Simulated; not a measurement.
**ZnGeP2, pressure series**

Take ZnGeP₂ in the chalcopyrite structure (space group I-42d, No. 122; a = 5.424 Å, c = 10.709 Å) as the base.

Cell and atoms are relaxed at each pressure.

Method: PBEsol (PAW, no spin-orbit coupling).

```
change            width of the top valence band  band gap  shortest interatomic distance
----------------  -----------------------------  --------  -----------------------------
base                                    1.50 eV   1.07 eV                        2.334 Å
pressure −1 GPa                         1.47 eV   1.09 eV                        2.342 Å
pressure 0.3 GPa                        1.51 eV   1.06 eV                        2.331 Å
pressure 0.7 GPa                        1.52 eV   1.06 eV                        2.328 Å
pressure 1.5 GPa                        1.54 eV   1.04 eV                        2.321 Å
pressure 3 GPa                          1.58 eV   1.02 eV                        2.310 Å
pressure 5 GPa                          1.63 eV   0.98 eV                        2.296 Å
pressure 7.5 GPa                        1.69 eV   0.94 eV                        2.280 Å
pressure 10 GPa                         1.75 eV   0.90 eV                        2.263 Å
```

Load acts through the strain it causes; cell and atoms are relaxed under it. Stability against distortions was not tested. No other phases were tried under pressure.
